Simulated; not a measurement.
```
CELL_PARAMETERS angstrom
      3.54132     0.00000     0.00000
     -1.77066     3.06688     0.00000
      0.00000     0.00000    31.95100
ATOMIC_POSITIONS crystal
  S  0.66667 0.33333 0.28264
  Pt 0.00000 0.00000 0.32174
  S  0.33333 0.66667 0.36088
  Pb 0.00000 0.00000 0.45010
  Pb 0.33333 0.66667 0.53741
  Pb 0.66667 0.33333 0.62812
  Pb 0.00000 0.00000 0.71516
```

Level of theory: PBE+D3(BJ) (plane waves to 420 eV, PAW). Scalar-relativistic, without spin–orbit coupling; with elements this heavy it can move edges by tenths of an eV. Its k-point mesh 15×15×1, Fermi–Dirac width 0.05 eV. A dipole correction is on.

Name the layers and their stacking, and give its binding and band alignment.

Pb-slab (1×1) on PtS2 (1×1), started at parallel, no shift (PtS2 octahedral (1T); facing atoms over hollows or bridges; layers strained to one cell); the local minimum reached from a spacing of 2.9 Å, and another start can end elsewhere.
The step of the vacuum level across the stack (top less bottom) is -1.06 eV, the in-plane strain of Pb-slab against the same thin slab relaxed alone comes out as +2.0 % and the interaction energy of the frozen layers is -37.2 meV/Å². The interaction energy without the D3 term at this geometry is -2.5 meV/Å². The work functions of the lower and upper faces comes out as 4.99 and 3.93 eV and the electron and hole barriers of PtS2, by shifting the isolated sheet's edges rigidly with the potential inside it comes out as 0.40 and 1.45 eV. The work function of the free Pb-slab face comes out as 3.82 eV and the electron barrier by the Schottky–Mott rule, from the layers frozen as in the stack is -0.68 eV.
